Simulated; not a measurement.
The reference is CoBiO₃ (space group P4mm, No. 99; a = 3.680 Å, c = 4.132 Å; non-magnetic; a cell from a computed database, its experimental status unchecked). Axes: x, y, z lie along a, b, c of the conventional cell.

Calculations: PBEsol, without spin-orbit coupling.

For the base:

The shortest interatomic distance comes out as 3.470 bohr and the pressure comes out as 0.0 GPa.

The change: biaxial strain −3.37 %, plane normal [001], relaxed out of plane (Cartesian); in-plane vectors clamped, the third vector and the atoms free.

### Question
How does this affect the shortest interatomic distance?

### Answer
The shortest interatomic distance drops by 0.026 bohr, from 3.470 bohr to 3.444 bohr.

### Question
How does this affect the pressure?

### Answer
The pressure (mean of the normal stresses, compression positive) goes from zero to 8.4 GPa.

Stability against distortions was not tested. Starting moments died away, wholly or in part, for the base; another magnetic solution may exist. No Hubbard U is applied and the magnetic state is the run's own (CoBiO3 not spin-polarised; CoBiO3 non-magnetic); small cells can't hold the antiferromagnetic order that many such compounds have, so gaps and moments can be off. All final runs are without spin polarisation.
